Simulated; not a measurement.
zinc blende MgTe, (110) cell, strained to CdTe (MgTe held in this type, which need not be the stable form; held in plane at the lattice of CdTe): strain +1.66 and +1.63 % in plane, -1.40 % along the normal after relaxing.

```
CELL_PARAMETERS angstrom
      4.67978     0.00000     0.00000
      0.00000     6.61629     0.00000
      0.00000     0.00000     4.53888
ATOMIC_POSITIONS crystal
  Mg 0.00000 0.00257 0.00000
  Te 0.50000 0.24743 0.00000
  Mg 0.50000 0.50257 0.50000
  Te 0.00000 0.74743 0.50000
```

Values marked by level come from PBE (plane waves to 420 eV, PAW); PBE with spin-orbit coupling (plane waves to 420 eV, PAW); HSE06 (plane waves to 420 eV, PAW); HSE06 with spin-orbit coupling (plane waves to 420 eV, PAW). Geometries and values that name no level are of the first. Values not marked SOC have no spin–orbit coupling. Its k-point mesh 7×5×7, Fermi–Dirac width 0.01 eV. HSE06 ran on meshes of its own (4×3×5, 4×3×4); its edges and gaps are taken over the mesh and over extra points off it, mostly where PBE has its edges.

All levels ran on one geometry.

```
level       mesh  gap (eV)  valence edge over the mean potential (eV)  conduction edge (eV)
---------  -----  --------  -----------------------------------------  --------------------
PBE        7×5×7      2.13                                      -0.41                  1.72
HSE06      4×3×5      2.96                                      -0.94                  2.02
PBE+SOC    7×5×7      1.92                                      -0.19                  1.72
HSE06+SOC  4×3×4      2.73                                      -0.70                  2.03
```
